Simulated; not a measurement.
The reference is BN in the h-BN type structure (space group P6_3/mmc, No. 194; a = 2.506 Å, c = 6.615 Å; layered, stacked along the Cartesian z axis). Axes: x lies along a and z along c of the hexagonal cell.

Now apply this change: tensor shear ε_xy = +3.20 % (engineering shear γ = 0.0640), atoms relaxed at fixed cell.

Levels (PAW): PBE-D3(BJ) (420 eV, no spin-orbit coupling); r2SCAN (500 eV, scalar-relativistic without spin-orbit coupling); HSE06 (420 eV, scalar-relativistic without spin-orbit coupling); PBE+SOC (420 eV, noncollinear with spin-orbit coupling).

One geometry, relaxed with PBE-D3(BJ), under each level (HSE06 was evaluated at fewer special points, D not among them):

```json
[
 {"level": "PBE-D3(BJ)", "band gap": "3.98 eV", "lowest conduction level above the VBM at special points": "B 3.98 eV; Y₂ 4.16 eV; A 4.26 eV; D 4.36 eV"},
 {"level": "r2SCAN", "band gap": "…", "lowest conduction level above the VBM at special points": "…"},
 {"level": "HSE06", "band gap": "5.27 eV", "lowest conduction level above the VBM at special points": "B 5.27 eV; Y₂ 5.47 eV; A 5.57 eV; Γ 6.27 eV"},
 {"level": "PBE+SOC", "band gap": "3.98 eV", "lowest conduction level above the VBM at special points": "B 3.98 eV; Y₂ 4.16 eV; A 4.26 eV; D 4.36 eV"}
]
```

### Question
Give the withheld r2SCAN results.

### Answer

- r2SCAN, band gap: 4.51 eV
- r2SCAN, lowest conduction level above the VBM at special points: B 4.51 eV; Y₂ 4.71 eV; A 4.82 eV; D 4.89 eV

Single points use the geometry relaxed with PBE-D3(BJ). The hybrid gap comes from the SCF mesh plus the semilocal run's edge points and a few special points and is an upper bound. Differences between runs with and without spin-orbit coupling are approximate. The cells carry an imposed strain or load. Whether these cells are dynamically stable was not tested. Labels are those of the standard path for the cell's own space group.
